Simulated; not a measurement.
Reference: BP (F-43m), PBEsol with spin-orbit coupling, rigid bands (plane waves, PAW); axes and stresses refer to this cell.

```yaml
crystal:
  lattice:
    - [0.00000, 2.26010, 2.26010]
    - [2.26010, 0.00000, 2.26010]
    - [2.26010, 2.26010, 0.00000]
  atoms:
    - { symbol: B, position: [0.00000, 0.00000, 0.00000] }
    - { symbol: P, position: [0.25000, 0.25000, 0.25000] }
```

* **electron conductivity mass**: 0.33 mₑ
* **band gap**: 1.10 eV
* **Seebeck coefficient, n-type 1e19 cm⁻³**: -336 μV/K

```csv
Change,electron conductivity mass,band gap,"Seebeck coefficient, n-type 1e19 cm⁻³"
biaxial stress xx = yy = -2 GPa (compression positive),0.33 mₑ,1.01 eV,(withheld)
biaxial stress xx = yy = 1 GPa (compression positive),0.33 mₑ,1.07 eV,-322 μV/K
biaxial stress xx = yy = 2 GPa (compression positive),(withheld),1.03 eV,-308 μV/K
hydrostatic pressure 5 GPa,0.33 mₑ,1.06 eV,-338 μV/K
uniaxial stress along [110] of -1 GPa (compression positive),(withheld),1.08 eV,-331 μV/K
uniaxial stress along [110] of -2 GPa (compression positive),0.33 mₑ,1.05 eV,(withheld)
```

Complete the blanks.


- biaxial stress xx = yy = -2 GPa (compression positive), Seebeck coefficient, n-type 1e19 cm⁻³: -278 μV/K
- biaxial stress xx = yy = 2 GPa (compression positive), electron conductivity mass: 0.33 mₑ
- uniaxial stress along [110] of -1 GPa (compression positive), electron conductivity mass: 0.33 mₑ
- uniaxial stress along [110] of -2 GPa (compression positive), Seebeck coefficient, n-type 1e19 cm⁻³: -318 μV/K

Masses are for dilute carriers at 300 K, harmonic means over directions unless an axis is named. Seebeck coefficients are for the stated density at 300 K, with one relaxation time for all states and whether or not that doping can be reached. Stresses and pressures are the targets of the relaxation.  The structure type is held under load, also where the real crystal would transform.
